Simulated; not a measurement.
ZnTe under load (space group I-4m2), r2SCAN with spin-orbit coupling, rigid bands. Condition of this run: uniaxial stress zz = 2 GPa (compression positive) (the target of the relaxation). Band gap 1.47 eV, N_c = 9.82e17 cm⁻³ and N_v = 4.40e18 cm⁻³ at 300 K, conductivity masses along y (a = (0.00, 3.12, 2.90) Å; b = (3.12, 0.00, 2.90) Å; c = (3.12, 3.12, 0.00) Å) of 0.117 mₑ (electrons) and 0.459 mₑ (holes). Take k_BT = 0.02585 eV.

Q: Find the intrinsic carrier density and the intrinsic Fermi level.

A: n_i = √(N_c N_v) exp(−E_g/2k_BT) = 2.08e18 × exp(−28.43) = 9.3e5 cm⁻³. The level lies (k_BT/2) ln(N_v/N_c) = 19 meV from mid-gap (positive towards the conduction band). Each 0.1 eV added to the gap lowers n_i by a factor of 6.9.

Q: What thermal injection velocity √(2k_BT/πm) limits a ballistic channel along the direction named?

A: 1.57e7 cm/s for electrons and 7.94e6 cm/s for holes, a ratio of √(m_h/m_e) = 1.98, for dilute carriers.

Q: What built-in voltage has an abrupt junction with N_A = 1e17 and N_D = 1e17 cm⁻³, all dopants ionised?

A: V_bi = E_g/e − (k_BT/e) ln(N_c N_v/(N_A N_D)) = 1.47 − 0.02585 × 6.07 = 1.31 V, for the computed gap.

Rigid bands with the computed gap; masses take one relaxation time for all states.
